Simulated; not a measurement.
```
CELL_PARAMETERS angstrom
      3.93647     0.00000     0.00000
      0.00000     3.93647     0.00000
      0.00000     0.00000    24.34987
ATOMIC_POSITIONS crystal
  Sr 0.00000 0.00000 0.00000
  O  0.50000 0.50000 0.00000
  Ti 0.50000 0.50000 0.08057
  O  0.50000 0.00000 0.07961
  O  0.00000 0.50000 0.07961
  Ba 0.00000 0.00000 0.16447
  O  0.50000 0.50000 0.16467
  Ti 0.50000 0.50000 0.24836
  O  0.50000 0.00000 0.24833
  O  0.00000 0.50000 0.24833
  Ba 0.00000 0.00000 0.33228
  O  0.50000 0.50000 0.33228
  Ti 0.50000 0.50000 0.41613
  O  0.50000 0.00000 0.41613
  O  0.00000 0.50000 0.41613
  Ba 0.00000 0.00000 0.50000
  O  0.50000 0.50000 0.50000
  Ti 0.50000 0.50000 0.58387
  O  0.50000 0.00000 0.58387
  O  0.00000 0.50000 0.58387
  Ba 0.00000 0.00000 0.66772
  O  0.50000 0.50000 0.66772
  Ti 0.50000 0.50000 0.75164
  O  0.50000 0.00000 0.75167
  O  0.00000 0.50000 0.75167
  Ba 0.00000 0.00000 0.83553
  O  0.50000 0.50000 0.83533
  Ti 0.50000 0.50000 0.91943
  O  0.50000 0.00000 0.92039
  O  0.00000 0.50000 0.92039
```

The numbers are results of PBE (plane waves to 420 eV, PAW), not measurements. Scalar-relativistic, without spin–orbit coupling; the runs are not spin-polarised; PBE gaps are too small against experiment. Its k-point mesh 6×6×1, Fermi–Dirac width 0.01 eV.

**Question.** This cell holds two materials in layers. Name them, and give its gap.

**Answer.** A (001) superlattice of 1 unit cells of SrTiO3 and 5 of BaTiO3 (both in the cubic perovskite type), in-plane lattice that of SrTiO3; the cell holds Sr1O18Ti6Ba5 (BaTiO3 held in this type, which need not be the stable form; untilted and non-polar, as the cell's symmetry holds it, where a distortion can lie lower).
- strain of bulk BaTiO3 held on this lattice, in plane and along the normal = -2.06 %, then +1.61 %
- PBE gap of the superlattice over the mesh and listed points off it = 1.77 eV
